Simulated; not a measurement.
Take BP in the zinc blende structure (space group F-43m, No. 216; a = 4.548 Å) as the base.

The other end (x = 1) is BAs in the zinc blende structure (space group F-43m, No. 216): 13.90 Å³/atom, gap 1.21 eV.

The values are results of PBE, PAW, 420 eV (without spin-orbit coupling), earlier PAW set, not measurements.

For the base:

```
Quantity                             Value
---------------------  -------------------
Volume per atom                   11.76 Å³
Valence-band top at Γ  0.00, 0.00, 0.00 eV
```

Perturbation: a fraction x = 0.5 of the P sites is given to As, ordered in a cell of 8 atoms (starting symmetry Pmn2_1) and fully relaxed.

Starting cell:

```
CELL_PARAMETERS angstrom
      0.00000    -2.34122    -2.34122
     -4.68243     0.00000     0.00000
      0.00000     4.68243    -4.68243
ATOMIC_POSITIONS crystal
  P  0.50000 0.25000 0.00000
  As 0.00000 0.75000 0.75000
  As 0.50000 0.25000 0.50000
  P  0.00000 0.75000 0.25000
  B  0.00000 0.00000 0.00000
  B  0.50000 0.50000 0.75000
  B  0.00000 0.00000 0.50000
  B  0.50000 0.50000 0.25000
```

Question: Predict the new volume per atom.

Answer: The volume per atom rises by 1.03 Å³ (11.76 Å³ → 12.79 Å³).

Question: What happens to the mixing energy?

Answer: The mixing energy amounts to +10 meV/atom.

Question: How does this affect the valence-band top at Γ?

Answer: The valence-band top at Γ (three highest levels, from the VBM) changes from 0.00, 0.00, 0.00 eV to 0.00, -0.10, -0.11 eV.

Question: What happens to the mean first-shell distances?

Answer: The mean first-shell distances amounts to P–B 1.983 Å (end compound 1.969 Å), As–B 2.070 Å (end compound 2.082 Å).

Each cell is one ordered arrangement of few atoms, which overstates ordering effects compared with a random alloy. Stability against distortions was not tested.
